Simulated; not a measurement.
We look at the formation energy of Zr_W in W (bcc, Im-3m). Reaction: Zr (hcp) + 63 W (bcc) → cell A.

A: a supercell of 64 sites of W (bcc, Im-3m) with Zr on a W site (8 W at 2.80 Å); spin state with PBE: run without spin.

Method: PAW, neutral cells at 0 K with nuclei at rest, on structures from PBE. The program runs with its PAW set soft_1. Other levels take these structures. The lattices are those relaxed with PBE, so at other levels the solids can be strained, which adds to the spread. Larger cells are relaxed from a start prepared with the learned potential CHGNet, on a coarser mesh till forces fall under 0.03 eV/Å, which some starts already meet. A dispersion term (D3(BJ), or D4 for r2SCAN) was computed beside these levels and is taken off wherever the name lacks it. Space groups of crystals are read within 0.01 Å. The runs are scalar-relativistic, without spin-orbit coupling. Mesh and cell size may move defect energies by 0.1 eV or more. Cell A has symmetry Im-3m within 0.02 Å and got no random move, so less symmetric positions, which may lie lower, weren't tried.

Levels: PBE, PBE+D3(BJ), r2SCAN, r2SCAN+D4.

Task: Is the change downhill or uphill at each level?

Result: too close to call: PBE (0.05), r2SCAN+D4 (0.04), r2SCAN (0.06); downhill: PBE+D3(BJ) (-0.19) (values in eV; within 0.1 eV of zero counts as too close to call). The levels shown span 0.25 eV, from PBE+D3(BJ) (-0.19) to r2SCAN (0.06). Only PBE+D3(BJ) lies outside the margin of 0.1 eV.
